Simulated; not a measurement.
Band offset of AlP/InP (110) on AlAs by the potential line-up, from a (110) superlattice of 7 layers of AlP and 7 of InP (both in the zinc blende type), in-plane lattice that of AlAs; the cell holds Al7P14In7. Offsets are the edge of InP less that of AlP.

Levels used, each named beside its values: PBE (plane waves to 420 eV, PAW); HSE06 (plane waves to 420 eV, PAW). Geometries and values that name no level are of the first. Spin–orbit coupling is left out; PBE gaps are too small against experiment. Its k-point mesh 6×4×1, Fermi–Dirac width 0.01 eV. HSE06 ran on meshes of its own (5×4×5); its edges and gaps are taken over the mesh and over extra points off it, mostly where PBE has its edges.

```csv
quantity (eV),AlP,InP
valence edge over the bulk's mean potential (HSE06),2.068,3.427
conduction edge over the same (HSE06),4.145,4.637
```

In the superlattice the mean electrostatic potential energy in InP lies -0.805 eV against that in AlP (PBE).

Work out the offsets and the type of alignment.

Valence: 3.427 − (2.068) + (-0.805) = +0.554 eV. Conduction: 4.637 − (4.145) + (-0.805) = -0.313 eV. The junction is type I (straddling).
